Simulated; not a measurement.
# Ti on the Si site (Ti_Si) in metastable TiSi2 (Cmcm)

Method: PBE, PAW (plane waves to 420 eV). Set-up: 144-site cell; 3×3×4 shifted k-points; start: the Si(1) site; no Hubbard U; finite-size errors of tenths of an eV; the relaxation kept the symmetry of the starting site; flagged in the runs: a host that isn't quite at rest in this cell.

Neighbours after relaxation, in Å: of the Ti atom: Si 2.56, Si 2.56, Si 2.56, Si 2.56.

Formation energies E_f are those of the neutral cell. Chemical conditions: Si-rich (Δμ(Si) = 0.00 eV, Δμ(Ti) = -1.70 eV; only phases computed here count, gases as isolated molecules at 0 K); Ti-richest allowed (Δμ(Si) = -0.15 eV, Δμ(Ti) = -1.40 eV, bounded by TiSi (Pnma); only phases computed here count, gases as isolated molecules at 0 K). Reference phases: Si: silicon, Ti: hcp Ti.

```tsv
charge	moment (μB)	largest move off a lattice site (Å)	E_f, Si-rich (eV)	E_f, Ti-richest allowed (eV)
0	not spin-polarised	0.16	2.66	2.21
```

Flagged in the runs: a host that isn't quite at rest in this cell.

All states together cost very roughly 90 core-minutes.
